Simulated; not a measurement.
**Convergence test for a (100) slab of Ru (cut from a parent of space group no. 194; 6 atoms in the cell)**

```
Ru
1.0
    2.65042     0.00000     0.00000
    0.00000     4.17762     0.00000
    0.00000     0.00000    22.25350
Ru
6
Direct
  0.25000   0.25000   0.42975
  0.25000   0.75000   0.35949
  0.75000   0.25000   0.53512
  0.75000   0.75000   0.46487
  0.25000   0.25000   0.64051
  0.25000   0.75000   0.57025
```

Level of theory: PBE, PAW files (plane waves).

The starting cell comes from a database of computed structures (which also holds hypothetical and non-ambient phases and stackings), without a prior relaxation at this level. The slab is cut from that crystal, and its faces are unrelaxed. Its lattice was rescaled in the plane by a random factor within 2.5 % of one. Spin polarisation is off. Without a gap the 7 5 1 mesh is coarse (it stands for a supercell whose shortest in-plane vector is 19 Å).

Held fixed: hamiltonian.xc = pbe; hamiltonian.pseudopotentials = {kind: paw} (the program's default PAW files); scf.occupations.method = cold; scf.occupations.width = 0.1 eV; efield.axis = 3; efield.dipole_correction = true.

ΔF is the free energy per atom less that of the last row (30 19 1).

```csv
kpoints.mp_grid.grid,ΔF (meV/atom),largest force (eV/Å),k-points,iterations
1 1 1,-817.0,2.209,1,24
2 2 1,62.7,1.665,4,14
3 2 1,213.6,0.670,4,11
4 3 1,-41.0,1.202,6,10
5 3 1,-13.7,0.960,6,10
6 4 1,32.8,0.883,12,10
7 5 1,0.30,0.962,12,10
8 6 1,-3.7,0.874,20,10
10 7 1,-1.39,0.840,24,10
12 8 1,-0.31,0.841,35,10
14 9 1,-0.82,0.890,40,10
16 11 1,0.69,0.860,54,10
19 13 1,1.08,0.859,70,10
24 16 1,-0.33,0.854,117,10
30 19 1,0.00,0.847,160,9
```

Largest force within 0.02 eV/Å of the last row: from kpoints.mp_grid.grid = 16 11 1 on; the one before it is off by 0.043 eV/Å. The value it settles on is 0.847 eV/Å at this level of theory and with the other settings as held.

Energy within 10 meV/atom of the last row: from kpoints.mp_grid.grid = 7 5 1 on; the one before it is off by 33 meV/atom.

Keys are those of the program.
